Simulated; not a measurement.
End structure of monolayer GaSe under +2 % biaxial strain:

```xyz
4
Lattice="3.8905 0.0000 0.0000 -1.9452 3.3692 0.0000 0.0000 0.0000 24.0000" Properties=species:S:1:pos:R:3 pbc="T T T"
Ga     0.0000     2.2462    13.2362
Ga     0.0000     2.2462    10.7638
Se     1.9452     1.1231    14.3734
Se     1.9452     1.1231     9.6266
```

Set-up: 4 atoms; mesh 6x6x1; 0.025 eV smearing; dipole correction on; single point; on the structure that PBE left under its start's symmetry; no spin, no spin-orbit, no U.

Q: Estimate the highest filled level below the top vacuum level that HSE06, at the PBE geometry run with an electronic-structure code returns for this input.

A: 6.30 eV

Q: Predict the gap of the slab on its k-mesh from HSE06, at the PBE geometry.

A: 2.26 eV
